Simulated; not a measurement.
Consider a 16-atom cell of (Al,Si)(P,Si) started in the zinc blende structure, site fractions Al 0.250, Si 0.750, P 0.250, Si 0.750, short-range order -0.11 among the nearest mixed sites (0 is random, a negative value favours unlike neighbours), space group P1 at the end. Its start:

```yaml
crystal:
  lattice:
    - [-0.00518, 5.49039, 5.49318]
    - [5.48635, -0.00193, 5.48994]
    - [5.48477, 5.48556, -0.00035]
  atoms:
    - { symbol: Si, position: [0.99763, 0.00028, 0.00129] }
    - { symbol: Si, position: [0.99981, 0.00013, 0.50006] }
    - { symbol: Si, position: [0.99619, 0.50166, 0.00102] }
    - { symbol: Si, position: [0.00122, 0.49931, 0.49991] }
    - { symbol: Si, position: [0.50361, 0.99718, 0.00063] }
    - { symbol: Si, position: [0.49994, 0.00126, 0.49831] }
    - { symbol: Al, position: [0.50210, 0.49632, 0.00411] }
    - { symbol: Al, position: [0.50058, 0.50046, 0.49621] }
    - { symbol: Si, position: [0.12195, 0.12528, 0.12682] }
    - { symbol: Si, position: [0.12479, 0.12489, 0.62486] }
    - { symbol: Si, position: [0.11310, 0.62909, 0.12932] }
    - { symbol: Si, position: [0.11352, 0.62963, 0.62788] }
    - { symbol: P, position: [0.62803, 0.11555, 0.12860] }
    - { symbol: Si, position: [0.63037, 0.11387, 0.62758] }
    - { symbol: P, position: [0.63264, 0.63179, 0.11791] }
    - { symbol: Si, position: [0.63452, 0.63330, 0.61550] }
```

The mixing enthalpy is taken against the end members in the zinc blende type, relaxed in the same cell and mesh.

The numbers are results of PBE (plane waves to 420 eV, PAW), not measurements. Scalar-relativistic, without spin–orbit coupling; PBE gaps are too small against experiment. Its k-point mesh 4×4×4, Fermi–Dirac width 0.01 eV.

```csv
end member,weight,volume per atom (Å³),PBE gap (eV)
AlP,0.250,20.91,1.63
Si,0.750,20.46,0.61
```

Task: Predict the alloy's volume, bond lengths, mixing enthalpy and gap.

Result: volume per atom: 20.76 Å³
Si–Si bonds (within 1.22 times the sum of covalent radii): 2.373 Å on average, from 2.311 to 2.450 (19)
P–Si bonds (within 1.22 times the sum of covalent radii): 2.360 Å on average, from 2.327 to 2.392 (5)
Al–Si bonds (within 1.22 times the sum of covalent radii): 2.406 Å on average, from 2.377 to 2.436 (5)
Al–P bonds (within 1.22 times the sum of covalent radii): 2.417 Å on average, from 2.386 to 2.455 (3)
mixing enthalpy per site of the first mixed sublattice: 268 meV
departure of the mean lattice parameter from Vegard's line: +0.3 %
PBE gap over the mesh and listed points off it: 0.06 eV
